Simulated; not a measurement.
Strongest site found for several adsorbates on monolayer 1H WS2 basal plane.

Host crystal: monolayer 1H WS2, with a band gap (PBE, scalar-relativistic without spin-orbit coupling).

Computed with PBE (plane waves to 420 eV, PAW).

Counted are starts at which the adsorbate stayed whole and on top. Thin slabs; no dispersion, zero-point or thermal terms; negative values mean binding.

```json
[
 {"adsorbate, area an adsorbate": "F, 79 Å²", "reference": "½ F2(g)", "bonded to": "S", "E_ads (eV)": "-0.40", "shortest bond to the host (Å)": "1.89"},
 {"adsorbate, area an adsorbate": "H, 79 Å²", "reference": "½ H2(g)", "bonded to": "2 S", "E_ads (eV)": "?", "shortest bond to the host (Å)": "1.79"},
 {"adsorbate, area an adsorbate": "Cu, 79 Å²", "reference": "an atom of fcc Cu", "bonded to": "3 S + W", "E_ads (eV)": "2.48", "shortest bond to the host (Å)": "2.28"},
 {"adsorbate, area an adsorbate": "O, 79 Å²", "reference": "½ O2(g)", "bonded to": "S", "E_ads (eV)": "?", "shortest bond to the host (Å)": "?"},
 {"adsorbate, area an adsorbate": "Co, 79 Å²", "reference": "an atom of hcp Co, ferromagnetic", "bonded to": "3 S + W", "E_ads (eV)": "?", "shortest bond to the host (Å)": "2.10"},
 {"adsorbate, area an adsorbate": "OH, 79 Å²", "reference": "H2O(g) − ½ H2(g)", "bonded to": "S", "E_ads (eV)": "2.59", "shortest bond to the host (Å)": "?"},
 {"adsorbate, area an adsorbate": "N, 79 Å²", "reference": "½ N2(g)", "bonded to": "S", "E_ads (eV)": "3.99", "shortest bond to the host (Å)": "1.54"},
 {"adsorbate, area an adsorbate": "Au, 79 Å²", "reference": "an atom of fcc Au", "bonded to": "S", "E_ads (eV)": "2.45", "shortest bond to the host (Å)": "2.37"}
]
```

### Question
Some entries are withheld; supply them.

### Answer

- H, 79 Å², E_ads (eV): 2.14
- O, 79 Å², E_ads (eV): -0.33
- O, 79 Å², shortest bond to the host (Å): 1.49
- Co, 79 Å², E_ads (eV): 2.64
- OH, 79 Å², shortest bond to the host (Å): 1.99
